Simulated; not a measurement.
CH3 on the 1x1 (0001) surface of hexagonal WC (cut with top plane W), one in a 2x2 cell, energies for each (29.6 Å²). Energies are against CH4(g) − ½ H2(g), without zero-point or thermal terms; each row is named by its start.

Host crystal: hexagonal WC, a metal or without a clear band gap (PBE).

The numbers are results of PBE (plane waves to 420 eV, PAW), not measurements.

**Question.** Which site binds most strongly?
A) hollow W-W-W
B) top W
C) over C at depth 1.4 Å

**Answer.** C, over C at depth 1.4 Å. Adsorption energies: over C at depth 1.4 Å -0.41 eV; hollow W-W-W -0.08 eV; top W 1.10 eV.
